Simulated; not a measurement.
Start of a relaxation of antipolar orthorhombic HfO2 with two Al and one O vacancy, 48 sites, prepared with a machine-learned potential:

```
CELL_PARAMETERS angstrom
     10.21160     0.00000     0.00000
      0.00000    10.09349     0.00000
      0.00000     0.00000     5.26872
ATOMIC_POSITIONS crystal
  Al 0.38337 0.12731 0.45110
  Hf 0.87556 0.11989 0.46600
  Hf 0.11574 0.88298 0.51876
  Hf 0.62540 0.88657 0.52029
  Hf 0.38065 0.87634 0.91151
  Hf 0.87978 0.89041 0.94785
  Al 0.11469 0.15656 0.09911
  Hf 0.62061 0.10970 0.02802
  Hf 0.12870 0.38565 0.54602
  Hf 0.62216 0.37879 0.52696
  Hf 0.37562 0.60743 0.44753
  Hf 0.86996 0.61420 0.45949
  Hf 0.12379 0.61912 0.03485
  Hf 0.62235 0.61670 0.02272
  Hf 0.37360 0.36734 0.95639
  Hf 0.87529 0.38215 0.96462
  O  0.49940 0.47650 0.24752
  O  0.99974 0.48776 0.25784
  O  0.00058 0.51914 0.74074
  O  0.49708 0.50973 0.72997
  O  0.25304 0.52048 0.76095
  O  0.74898 0.52038 0.75273
  O  0.24802 0.47049 0.23820
  O  0.74809 0.47757 0.23289
  O  0.74813 0.02246 0.73469
  O  0.27214 0.99667 0.56938
  O  0.75830 0.97733 0.25397
  O  0.03401 0.99710 0.20676
  O  0.49011 0.97517 0.21957
  O  0.50156 0.01992 0.74055
  O  0.99741 0.01717 0.72443
  O  0.30915 0.27746 0.62976
  O  0.80423 0.28720 0.62911
  O  0.19846 0.71387 0.35913
  O  0.69030 0.71143 0.35601
  O  0.43978 0.70923 0.10700
  O  0.94972 0.72517 0.13425
  O  0.05893 0.28445 0.88621
  O  0.55483 0.28141 0.86822
  O  0.04516 0.22902 0.38146
  O  0.54427 0.21017 0.36227
  O  0.45355 0.77509 0.61461
  O  0.93916 0.78115 0.63030
  O  0.19264 0.79822 0.86673
  O  0.69304 0.78928 0.85853
  O  0.29118 0.18257 0.13976
  O  0.80297 0.21272 0.12677
```

All values below come from PBE (plane waves to 420 eV, PAW). Spin–orbit coupling is left out. Its k-point mesh 2×2×4, Fermi–Dirac width 0.01 eV.

Held fixed: nothing of the cell; free forces relaxed under 0.03 eV/Å.

### Question
What does it relax into, and how much energy is released?

### Answer
The energy falls by 0.425 eV, and the end has space group P1.

```
CELL_PARAMETERS angstrom
     10.10913    -0.06251    -0.14071
     -0.06178     9.99662     0.01691
     -0.07260     0.00883     5.25376
ATOMIC_POSITIONS crystal
  Al 0.38133 0.12306 0.43665
  Hf 0.88308 0.12131 0.46892
  Hf 0.11451 0.87805 0.52956
  Hf 0.62683 0.88736 0.52684
  Hf 0.37948 0.88391 0.91184
  Hf 0.88194 0.89331 0.96640
  Al 0.10469 0.14190 0.05370
  Hf 0.62267 0.11039 0.03024
  Hf 0.12674 0.38360 0.53654
  Hf 0.62195 0.38017 0.52302
  Hf 0.37720 0.60795 0.44722
  Hf 0.86983 0.61671 0.45815
  Hf 0.12704 0.61391 0.03344
  Hf 0.61881 0.61781 0.01919
  Hf 0.37297 0.36133 0.95269
  Hf 0.87494 0.38617 0.96338
  O  0.49780 0.47488 0.24303
  O  0.99923 0.48463 0.25820
  O  0.00137 0.52798 0.73764
  O  0.49803 0.51036 0.72723
  O  0.25480 0.51735 0.76174
  O  0.74922 0.52430 0.75404
  O  0.24811 0.46641 0.23246
  O  0.74710 0.47881 0.23095
  O  0.75632 0.02669 0.73866
  O  0.27480 0.99238 0.57098
  O  0.75758 0.97837 0.26081
  O  0.02281 0.98863 0.23542
  O  0.48892 0.97402 0.22441
  O  0.50444 0.02528 0.73783
  O  0.01782 0.03175 0.77288
  O  0.31135 0.27351 0.61514
  O  0.80866 0.29041 0.62218
  O  0.19451 0.70988 0.37530
  O  0.68611 0.71119 0.36282
  O  0.43351 0.71007 0.11052
  O  0.94623 0.72038 0.13640
  O  0.05970 0.29080 0.87118
  O  0.55984 0.28325 0.86278
  O  0.05258 0.22269 0.35389
  O  0.54041 0.21179 0.34976
  O  0.45288 0.77630 0.62474
  O  0.93031 0.79501 0.63160
  O  0.18867 0.80186 0.88539
  O  0.69086 0.79385 0.87087
  O  0.28704 0.16388 0.11599
  O  0.80624 0.21380 0.12888
```
